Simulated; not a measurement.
Take PbTiO3 in the cubic perovskite structure (space group Pm-3m, No. 221) as the base.

```cif
data_O3PbTi
_chemical_formula_sum 'Pb1 Ti1 O3'
_space_group_name_H-M_alt 'P 1'
_space_group_IT_number 1
_cell_length_a 3.93504
_cell_length_b 3.93504
_cell_length_c 3.93504
_cell_angle_alpha 90.000
_cell_angle_beta 90.000
_cell_angle_gamma 90.000
loop_
_space_group_symop_operation_xyz
  'x, y, z'
loop_
_atom_site_label
_atom_site_type_symbol
_atom_site_fract_x
_atom_site_fract_y
_atom_site_fract_z
_atom_site_occupancy
Pb1 Pb 0.00000 0.00000 0.00000 1
Ti1 Ti 0.50000 0.50000 0.50000 1
O1 O 0.00000 0.50000 0.50000 1
O2 O 0.50000 0.50000 0.00000 1
O3 O 0.50000 0.00000 0.50000 1
```

Level of theory: r2SCAN, spin-orbit coupling left out.

Before the change:

Gap between the host's bands: 1.92 eV
Gap character: indirect, X → Γ

Modification: 0.122 holes added to each cell, a density of 2.0×10^21 cm⁻³, with a uniform compensating background at fixed cell and a 300 K Fermi–Dirac width.

### Question
What does the calculation give for the gap between the host's bands after the change?

### Answer
The gap between the host's bands increases by 0.03 eV to 1.95 eV.

### Question
What does the calculation give for the Fermi level from band edge after the change?

### Answer
The Fermi level relative to the doped band's edge (positive inside the band; to 0.05 eV) comes out as +0.40 eV.

### Question
Predict the new gap character.

### Answer
The gap character remains indirect, X → Γ.

Charged cell with a jellium background: band edges are those of the host's band count, energies are not comparable with the neutral cell, and many-body gap narrowing is missing. With Pb present, leaving out spin-orbit coupling can change the band edges. No phonon test of stability was made. The final runs are not spin-polarised. Many cubic perovskites are stable only at high temperature; tilts and polar distortions were not tested. This is not the structure that PbTiO3 has at room temperature and ambient pressure.
